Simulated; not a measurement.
A periodic model of liquid or glassy (it is in mid-quench) Ta$_{24}$B$_{8}$O$_{16}$: The frame is taken from the quench, at a set temperature of 2392 K (mean kinetic temperature of the ramp that ends there 2594 K), run with the CHGNet potential and a short-range wall. O atoms were pushed apart under 1.9 Å during the dynamics, to hinder bonds among them. The volume is set by the preparation, not predicted. It is a model cell: composition and starting density were chosen by hand, and all elements were melted together. Formal charges leave 112 electrons over. Levels lie close to the Fermi energy in this frame, and no moments were tried. The stretch lasted under a few ps.

```
CELL_PARAMETERS angstrom
      8.54385     0.00000     0.00000
      0.00000     8.54385     0.00000
      0.00000     0.00000     8.54385
ATOMIC_POSITIONS crystal
  Ta 0.33836 0.79012 0.98449
  Ta 0.23416 0.97913 0.24044
  Ta 0.55992 0.02334 0.33488
  Ta 0.82707 0.48488 0.36479
  Ta 0.20235 0.10902 0.65097
  Ta 0.15666 0.80823 0.72146
  Ta 0.53376 0.40290 0.21442
  Ta 0.85694 0.26148 0.71042
  Ta 0.47325 0.72354 0.36303
  Ta 0.89782 0.60311 0.68385
  Ta 0.79242 0.80387 0.27190
  Ta 0.59955 0.47387 0.59122
  Ta 0.36735 0.44665 0.87905
  Ta 0.00388 0.39271 0.03418
  Ta 0.40074 0.11219 0.01454
  Ta 0.98528 0.16173 0.39772
  Ta 0.65855 0.68294 0.90308
  Ta 0.74588 0.01052 0.97196
  Ta 0.06953 0.69571 0.40614
  Ta 0.99882 0.74919 0.05135
  Ta 0.22064 0.42106 0.52506
  Ta 0.85325 0.94222 0.59048
  Ta 0.03388 0.07291 0.93250
  Ta 0.48609 0.95981 0.70162
  B  0.76062 0.73909 0.49112
  B  0.48261 0.69054 0.67738
  B  0.87891 0.84212 0.83427
  B  0.26522 0.84642 0.46462
  B  0.14184 0.58423 0.87350
  B  0.65597 0.73305 0.65499
  B  0.10431 0.95207 0.49525
  B  0.96785 0.98264 0.17012
  O  0.79773 0.02604 0.37063
  O  0.25009 0.69993 0.19613
  O  0.39286 0.34041 0.66536
  O  0.08292 0.27503 0.77857
  O  0.55684 0.08878 0.54153
  O  0.61359 0.20807 0.17721
  O  0.02379 0.35459 0.27125
  O  0.49988 0.54168 0.01143
  O  0.61861 0.15292 0.78660
  O  0.77655 0.44789 0.09072
  O  0.53794 0.91805 0.98928
  O  0.41261 0.41787 0.37608
  O  0.21477 0.21989 0.39658
  O  0.78802 0.27153 0.49583
  O  0.28669 0.31568 0.07213
  O  0.82369 0.24113 0.95131
```

Method: PBE, scalar-relativistic without spin-orbit coupling (plane waves to 420 eV, PAW). Sampling: one k-point at (1/4, 1/4, 1/4); Fermi-Dirac width 0.1 eV; no spin polarisation. One k-point is coarse where levels lie close to the Fermi energy, as here: forces can move by some tenths of an eV/Å on a denser mesh.

What static pressure (without the ions' kinetic part) does the frame have on this sampling and cutoff?

9.79 GPa

What forces act on the atoms?


| atom | Fx | Fy | Fz |
|---|---|---|---|
| Ta1 | -0.66 | -2.49 | 0.62 |
| Ta2 | -1.87 | -0.85 | 0.27 |
| Ta3 | -1.23 | 0.35 | -1.28 |
| Ta4 | 0.01 | -0.45 | -1.97 |
| Ta5 | 1.20 | 2.05 | -0.15 |
| Ta6 | -0.08 | -0.64 | -0.12 |
| Ta7 | 3.77 | 3.35 | -4.87 |
| Ta8 | -0.60 | 1.00 | 0.68 |
| Ta9 | -0.89 | -0.34 | 1.60 |
| Ta10 | 0.53 | 0.15 | 2.52 |
| Ta11 | -1.09 | 1.95 | -3.81 |
| Ta12 | -0.38 | 0.99 | 0.23 |
| Ta13 | -4.38 | -2.06 | -3.19 |
| Ta14 | -0.08 | 0.07 | 0.11 |
| Ta15 | -1.35 | 1.72 | -0.87 |
| Ta16 | 0.46 | 1.53 | -1.16 |
| Ta17 | 1.35 | 0.08 | 1.10 |
| Ta18 | 0.22 | 1.39 | -0.28 |
| Ta19 | 0.19 | -0.02 | -0.94 |
| Ta20 | 1.45 | -1.35 | -1.30 |
| Ta21 | -0.78 | -0.24 | 0.29 |
| Ta22 | 1.35 | 0.01 | 2.74 |
| Ta23 | 3.48 | -1.05 | -0.14 |
| Ta24 | 1.27 | -0.33 | 0.82 |
| B25 | -0.97 | -5.22 | 1.92 |
| B26 | -4.42 | -1.04 | 1.12 |
| B27 | 1.35 | -0.63 | 0.41 |
| B28 | 1.42 | 1.86 | 2.31 |
| B29 | 0.14 | -0.42 | 0.31 |
| B30 | 2.69 | 1.04 | -1.22 |
| B31 | -1.02 | -2.78 | -1.13 |
| B32 | 0.84 | 0.46 | -0.44 |
| O33 | -0.99 | -0.55 | -0.44 |
| O34 | -0.36 | 0.99 | -0.23 |
| O35 | -0.43 | -0.03 | 0.46 |
| O36 | 0.15 | 0.62 | 2.03 |
| O37 | -0.41 | 0.96 | -1.42 |
| O38 | -0.13 | -4.00 | -0.40 |
| O39 | -1.54 | 2.30 | -1.77 |
| O40 | 1.72 | 1.71 | 3.75 |
| O41 | 0.39 | -1.33 | 2.14 |
| O42 | 0.31 | 2.09 | 1.88 |
| O43 | 0.01 | -1.33 | -1.41 |
| O44 | -3.49 | 0.62 | 3.93 |
| O45 | 1.36 | -1.49 | 0.88 |
| O46 | -1.58 | 1.38 | -1.65 |
| O47 | 0.05 | 0.96 | -1.10 |
| O48 | 3.02 | -0.98 | -0.85 |
(forces in eV/Å)
